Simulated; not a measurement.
The reference is CaO in the rock salt structure (space group Fm-3m, No. 225).

```
CELL_PARAMETERS angstrom
      0.00000     2.41540     2.41540
      2.41540     0.00000     2.41540
      2.41540     2.41540     0.00000
ATOMIC_POSITIONS crystal
  Ca 0.00000 0.00000 0.00000
  O  0.50000 0.50000 0.50000
```

Cartesian axes are those of the cell as printed.

Level of theory: PBE, PAW, cutoff 420 eV, scalar-relativistic without spin-orbit coupling.

One thing is altered: a pure shear with ε_xy = ε_yx = 0.0200, atoms relaxed at fixed cell.

Problem. Predict the stress tensor and what it implies for the stiffness.

Solution. Stress of the strained cell less that of the base (GPa, compression positive):
```
   0.05   -3.03    0.00
  -3.03    0.05    0.00
   0.00    0.00   -0.11
```

Then −Δσ/γ with γ = 2ε = 0.0400 gives secant stiffness values (nonlinear terms included at this strain): C66 ≈ 76 GPa.

As a check, the harmonic strain energy −½ V₀ Δσ:ε is 5.3 meV/atom; the computed energy rise is 5.3 meV/atom.

Whether these cells are dynamically stable was not tested.
